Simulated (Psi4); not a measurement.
Psi4 1.11, B3LYP/def2-svp: Ti(NH)(Cl)(Cp) ([NH]=[Ti+][Cl].c1cc[cH-]c1), 14 atoms. The geometry is a generated start, not checked to be a minimum at this level.

```
Item                                 Result
--------------------------  ---------------
task                                 energy
method                                b3lyp
basis                              def2-svp
memory                                 3 GB
maxiter                                 100
keys of the molecule block      symmetry c1
scf_type                       df (default)
e_convergence               1e-06 (default)
d_convergence               1e-06 (default)
dft_radial_points              75 (default)
dft_spherical_points          302 (default)
basis functions                         163
grid points                          296250
```

```xyz
14

Ti     1.0387    -0.3857     0.2852
N      1.8715    -1.6570    -0.3981
H      2.4306    -2.4249    -0.7573
Cl     2.3238     0.4192     1.8199
C     -1.0301     0.2674     1.0726
C     -1.1916    -0.7170     0.0575
C     -0.6980    -0.1712    -1.1541
C     -0.1919     1.1290    -0.8755
C     -0.4395     1.4012     0.4921
H     -1.4285     0.2018     2.0796
H     -1.7578    -1.6409     0.1497
H     -0.7842    -0.6221    -2.1349
H      0.1238     1.8544    -1.6239
H     -0.2670     2.3457     0.9871
```

Charge 0 and multiplicity 1 are set for this test and not shown to be the ground state.

With the defaults (diis = true, scf_initial_accelerator = adiis, damping_percentage = 0, guess = auto, which took SAD, diis_start = 1, level_shift = 0, level_shift_cutoff = 0.01, soscf = false, soscf_start_convergence = 0.01, diis_max_vecs = 10) it converges in 11 SCF iterations. One run each on 2 threads, with these changes:
- diis_start = 4
- scf_initial_accelerator = ediis
- diis = false, scf_initial_accelerator = none, damping_percentage = 60
- soscf = true, soscf_start_convergence = 0.1
- diis_max_vecs = 3
- guess = sadno
- level_shift = 0.1, level_shift_cutoff = 0.001
- guess = sapgau
- level_shift = 0.5, level_shift_cutoff = 0.001

Task: Which runs fail or end elsewhere than the default run?

Result: No convergence: diis = false, scf_initial_accelerator = none, damping_percentage = 60 (the run ends without SCF convergence in 100 iterations). The rest reach the solution of the defaults.

| setting | SCF iterations | JK calls | end |
|---|---|---|---|
| soscf = true, soscf_start_convergence = 0.1 | 9 | 40 | same solution |
| the defaults | 11 | 12 | same solution |
| scf_initial_accelerator = ediis | 11 | 12 | same solution |
| guess = sadno | 12 | 12 | same solution |
| level_shift = 0.5, level_shift_cutoff = 0.001 | 12 | 13 | same solution |
| level_shift = 0.1, level_shift_cutoff = 0.001 | 12 | 13 | same solution |
| guess = sapgau | 14 | 14 | same solution |
| diis_start = 4 | 20 | 21 | same solution |
| diis_max_vecs = 3 | 20 | 21 | same solution |
| diis = false, scf_initial_accelerator = none, damping_percentage = 60 | 100 | 101 | no convergence |

An SOSCF iteration holds several JK calls; a Hückel guess adds calls on atoms. 1 further run of the study ended by our limits or in an error and is left out.
